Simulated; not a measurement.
NbRu (space group P2/m, No. 10; a hypothetical phase, not in the database extracts checked)

Space group P2/m (No. 10); a = 4.604 Å, b = 3.069 Å, c = 6.960 Å, α = γ = 90.00°, β = 102.90°

| atom | site | symmetry | x | y | z |
|---|---|---|---|---|---|
| Nb | 2m | m | 0.3102 | 0.0000 | 0.6762 |
| Nb | 1a | 2/m | 0.0000 | 0.0000 | 0.0000 |
| Ru | 1e | 2/m | 0.5000 | 0.5000 | 0.0000 |
| Ru | 2n | m | 0.2053 | 0.5000 | 0.3480 |

Calculations: PBE, no spin-orbit coupling. Γ-centred 11×15×7 mesh, Fermi–Dirac width 0.05 eV.

The volume per atom is 15.97 Å³ and the density is 10.08 g/cm³. The band gap is zero and the total energy comes out as -5215.695 eV/atom (σ→0; compares only within this code and set-up).

Stability against distortions was not tested. All final runs are without spin polarisation. An odd electron count without spin: NbRu.
